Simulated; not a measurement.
Terminations of the (11-21) face of WC-type WN against the chemical potential of N. Δμ(N) runs from -0.14 eV (W-rich) to 0 (N-rich), a span set by the bulk's formation energy; reservoirs: ½ N2(g), bcc W. Values are surface energies in J/m², without vibrational terms. Labels give the top and bottom planes; other terminations than these are not in the comparison.

Calculation: PBE (plane waves to 420 eV, PAW).

Terminations: W / W (excess 1 W); N / N (excess 1 N).

Q: Which termination is lowest at each limit, and at what surface energy?

A: W-rich: N / N (excess 1 N), 0.93 J/m²; N-rich: N / N (excess 1 N), 0.86 J/m².
